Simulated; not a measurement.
Starting structure for the (113) surface of germanium, 1 pair of surface atoms bonded, H on all but both atoms of one pair (paired Ge at depth 0.0 Å) (bottom of the slab: built like the top, H on every dangling bond, free).

```yaml
crystal:
  lattice:
    - [8.14587, 0.00000, 0.00000]
    - [2.03647, 6.75420, 0.00000]
    - [0.00000, 0.00000, 29.50000]
  atoms:
    - { symbol: Ge, position: [0.09679, 0.00000, 0.32479] }
    - { symbol: Ge, position: [0.40321, 0.00000, 0.32479] }
    - { symbol: Ge, position: [0.40909, 0.36364, 0.33951] }
    - { symbol: Ge, position: [0.90909, 0.36364, 0.33951] }
    - { symbol: Ge, position: [0.13636, 0.45455, 0.38367] }
    - { symbol: Ge, position: [0.63636, 0.45455, 0.38367] }
    - { symbol: Ge, position: [0.54545, 0.81818, 0.39838] }
    - { symbol: Ge, position: [0.04545, 0.81818, 0.39838] }
    - { symbol: Ge, position: [0.27273, 0.90909, 0.44254] }
    - { symbol: Ge, position: [0.77273, 0.90909, 0.44254] }
    - { symbol: Ge, position: [0.68182, 0.27273, 0.45726] }
    - { symbol: Ge, position: [0.18182, 0.27273, 0.45726] }
    - { symbol: Ge, position: [0.40909, 0.36364, 0.50141] }
    - { symbol: Ge, position: [0.90909, 0.36364, 0.50141] }
    - { symbol: Ge, position: [0.81818, 0.72727, 0.51613] }
    - { symbol: Ge, position: [0.31818, 0.72727, 0.51613] }
    - { symbol: Ge, position: [0.54545, 0.81818, 0.56028] }
    - { symbol: Ge, position: [0.04545, 0.81818, 0.56028] }
    - { symbol: Ge, position: [0.95455, 0.18182, 0.57500] }
    - { symbol: Ge, position: [0.45455, 0.18182, 0.57500] }
    - { symbol: Ge, position: [0.68182, 0.27273, 0.61915] }
    - { symbol: Ge, position: [0.18182, 0.27273, 0.61915] }
    - { symbol: Ge, position: [0.09091, 0.63636, 0.63387] }
    - { symbol: Ge, position: [0.59091, 0.63636, 0.63387] }
    - { symbol: Ge, position: [0.81818, 0.72727, 0.67802] }
    - { symbol: Ge, position: [0.31818, 0.72727, 0.67802] }
    - { symbol: Ge, position: [0.13048, 0.09091, 0.70291] }
    - { symbol: Ge, position: [0.82407, 0.09091, 0.68257] }
    - { symbol: H, position: [0.05757, 0.93942, 0.27566] }
    - { symbol: H, position: [0.47272, 0.93942, 0.27566] }
    - { symbol: H, position: [0.38048, 0.47809, 0.29319] }
    - { symbol: H, position: [0.88048, 0.47809, 0.29319] }
    - { symbol: H, position: [0.84679, 0.61282, 0.72434] }
    - { symbol: H, position: [0.34679, 0.61282, 0.72434] }
```

Level of theory: PBE (plane waves to 420 eV, PAW).

Slab: 34 atoms, 13.2 Å thick at the start with caps and adatoms (thin: gaps and levels are the slab's own); k 4x4x1, smearing 0.025 eV, dipole-corrected; 4 atoms held, the rest relaxed; no symmetry held; no spin, no spin-orbit, no U. Held atoms (counted from 1): 13, 14, 15, 16.

Task: Which atoms move most when this structure relaxes, how far, and what energy is gained?

Result: the energy falls by 1.06 eV. In PBE it is, or lies within 0.01 eV a 1x1 cell of, the lowest of the 2 structures of its composition computed so far; larger cells were not tried. Moves over a fifth of the largest (Å, atoms counted from 1):

```csv
atom,Δx,Δy,Δz
Ge28,0.33,-0.16,-0.21
H29,-0.14,-0.13,0.30
Ge27,0.28,0.08,-0.09
H30,0.05,-0.13,0.24
H33,0.18,0.15,-0.05
Ge1,-0.04,0.08,0.17
Ge22,-0.05,-0.14,0.07
Ge23,0.04,-0.13,-0.08
Ge2,0.00,0.04,0.15
Ge26,-0.08,0.11,-0.04
Ge24,0.00,0.13,0.05
Ge25,0.10,0.04,-0.09
H31,-0.08,-0.09,0.03
H34,-0.05,-0.01,-0.12
Ge5,0.02,0.10,0.06
Ge3,-0.08,-0.06,0.04
Ge21,0.02,0.11,0.02
H32,0.08,-0.04,0.06
Ge4,0.08,-0.01,0.06
Ge6,-0.02,-0.09,-0.04
Ge8,0.05,0.07,0.04
Ge7,-0.06,-0.06,-0.05
```

Path of the relaxation:

```csv
step,E − E_final (eV),largest force component (eV/Å)
1,1.065,1.413
2,0.215,0.419
3,0.044,0.168
4,0.007,0.083
5,0.001,0.034
6,0.000,0.013
7,0.000,0.007
```
